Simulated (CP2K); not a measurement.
Short convergence ladders for a (110) slab of TiAl (cut from a parent of space group no. 123; 6 atoms in the cell)

```
CELL_PARAMETERS angstrom
      4.09035     0.00000     0.00000
      0.00000     4.02224     0.00000
      0.00000     0.00000    18.02232
ATOMIC_POSITIONS crystal
  Ti 0.00000 0.75000 0.38841
  Al 0.50000 0.25000 0.38841
  Ti 0.00000 0.25000 0.50000
  Al 0.50000 0.75000 0.50000
  Ti 0.00000 0.75000 0.61159
  Al 0.50000 0.25000 0.61159
```

Base method: CP2K 2026.2 with PBE, GPW, DZVP-MOLOPT-SR-GTH basis, GTH-PBE potentials (GTH_POTENTIALS).

Base settings: CUTOFF = 600 Ry; REL_CUTOFF = 60 Ry; SMEAR/METHOD = GAUSSIAN; SIGMA = 0.1 eV; KPOINTS/SCHEME = MONKHORST-PACK 4 4 1; GAMMA_CENTERED = T; XC_FUNCTIONAL = PBE; Ti/BASIS_SET = DZVP-MOLOPT-SR-GTH-q12; Ti/POTENTIAL = GTH-PBE-q12; Al/BASIS_SET = DZVP-MOLOPT-SR-GTH-q3.

Core times come from one kind of shared machine, to one figure; runs under 30 s give none. The load on the machines scatters them by a factor of two or more, so a finer step that looks cheaper than a coarser one (600 Ry against 510 Ry, say) is noise.

**The vacuum**

The mesh stays at the base's, so the ladder's end is converged at best in this setting alone.

Only quantities that move along the ladder and can be compared are tabulated; forces are left out, as grid noise moves with the cell.

| vacuum between outermost atoms (Å) | free energy less the last step's (meV/atom) | core time / last (rough) |
|---|---|---|
| 3.0 | -278.08 | 0.3 |
| 4.0 | -68.95 | 0.5 |
| 5.0 | -5.39 | 0.3 |
| 7.0 | 2.41 | 0.5 |
| 10.0 | 0.03 | 0.4 |
| 14.0 | 0.02 | 0.5 |
| 30.0 | 0.00 | 1 |

Smallest vacuum between outermost atoms (Å) that holds the free energy within 0.5 meV/atom of the last step, with all finer ones: 10.0, at about 0.4 of the last step's time; the step before is off by 2.4 meV/atom.

**The k-point mesh**

Moved along: GAMMA_CENTERED.

Only quantities that move along the ladder and can be compared are tabulated.

| KPOINTS/SCHEME | free energy less the last step's (meV/atom) | largest difference of a force vector from the last step's (eV/Å) |
|---|---|---|
| MONKHORST-PACK 2 2 1 | 70.31 | 0.235 |
| MONKHORST-PACK 4 4 1 | 6.04 | 0.062 |
| MONKHORST-PACK 4 5 1 | 4.98 | 0.021 |
| MONKHORST-PACK 6 6 1 | -1.38 | 0.019 |
| MONKHORST-PACK 8 8 1 | 0.24 | 0.007 |
| MONKHORST-PACK 11 11 1 | -0.28 | 0.004 |
| MONKHORST-PACK 21 21 1 | 0.00 | 0.000 |

Coarsest KPOINTS/SCHEME that holds the free energy within 1 meV/atom of the last step, with all finer ones: MONKHORST-PACK 8 8 1; the step before is off by 1.4 meV/atom.

**The cutoff of the density grid**

The mesh stays at the base's, so the ladder's end is converged at best in this setting alone.

Only quantities that move along the ladder and can be compared are tabulated.

```tsv
CUTOFF	largest difference of a force vector from the last step's (eV/Å)	core time / last (rough)
300 Ry	0.013	0.2
360 Ry	0.015	0.3
420 Ry	0.018	0.2
510 Ry	0.001	0.5
600 Ry	0.003	0.2
720 Ry	0.000	0.6
1200 Ry	0.000	1
```

Coarsest CUTOFF that holds the forces within 0.01 eV/Å of the last step, with all finer ones: 510 Ry; the step before is off by 0.018 eV/Å.

On the base run: the starting cell has typed, rounded lattice constants, without a prior relaxation at this level. The slab is cut from that crystal, and its faces are unrelaxed. Its lattice was rescaled by up to half a per cent. Spin polarisation is off. Values carry the incompleteness of an atom-centred basis. Without a gap this mesh is coarse (it stands for a supercell whose shortest in-plane vector is 16 Å).
